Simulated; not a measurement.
**CdInNO (model structure, started from the AlSiCN type, P3m1, No. 156, 4 atoms in the cell): properties by level of theory**

```csv
level (code),lattice constant a (Å),c axis length (Å),bulk modulus B0 (GPa),cohesive energy (eV/atom),band gap (eV)
LDA,3.520,5.682,133,4.24,0.00
PBE,?,?,?,3.32,0.00
PBEsol,?,5.748,?,3.71,0.00
r²SCAN,3.569,5.763,124,3.43,0.00
```

**Question.** Fill in the missing entries.

**Answer.** 
- PBE, lattice constant a (Å): 3.604
- PBE, c axis length (Å): 5.842
- PBE, bulk modulus B0 (GPa): 107
- PBEsol, lattice constant a (Å): 3.557
- PBEsol, bulk modulus B0 (GPa): 121

Computed values are for a static lattice. Spin–orbit coupling is included only where a level's name says +SOC; with heavier elements it mostly lowers gaps and can invert bands. A gap of zero means that the bands touch or overlap; how far they overlap is not shown.  Band gaps are at the PBEsol cell; lattice constants and bulk moduli are from each level's own relaxed cells. Cutoffs differ between the levels. The program's density-functional and Hartree–Fock values are scalar-relativistic unless marked +SOC, with PAW data made under PBE.

Caveats: the bulk modulus is −V dP/dV from two relaxed cells at ±2 % in volume (LDA, PBE, PBEsol, r²SCAN). The program's density-functional and Hartree–Fock values are scalar-relativistic unless marked +SOC, with PAW data made under PBE.

Free atoms are spin-polarised, in the lowest state found; at levels without +SOC their spin–orbit coupling is left out.

Static lattice: no zero-point or thermal effects.

A model structure was made by putting elements into a prototype or built by hand; it is no filed structure, need not be a known phase, and can be a saddle point held by its symmetry.
